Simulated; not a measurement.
The parent structure is SrTiO$_{3}$ in the cubic perovskite structure (space group Pm-3m, No. 221; a = 3.9070 Å). Axes: x, y, z lie along the cube axes.

Computed with r2SCAN, PAW, 500 eV (scalar-relativistic without spin-orbit coupling).

For the base:

| Property | Value |
|---|---|
| Smallest direct gap | 2.63 eV |
| Pressure | -0.1 kbar |
| Shortest interatomic distance | 1.954 Å |
| Band gap | 2.26 eV |

One thing is altered: the symmetric strain tensor [0.0105 -0.0049 0.0023; -0.0049 -0.0137 0.0191; 0.0023 0.0191 0.0044], atoms relaxed at fixed cell.

**Question.** Estimate the effect on the smallest direct gap, pressure, energy relative to the base, shortest interatomic distance and band gap.

**Answer.** The smallest direct gap drops by 0.21 eV to 2.42 eV; the pressure (mean of the normal stresses, compression positive) increases by 0.8 kbar to 0.7 kbar; the energy goes up by 10 meV/atom; the shortest interatomic distance decreases by 0.0264 Å to 1.927 Å; the band gap decreases by 0.13 eV (2.26 eV → 2.13 eV).

Stability against distortions was not tested. All final runs are without spin polarisation. Many cubic perovskites are stable only at high temperature; tilts and polar distortions were not tested.
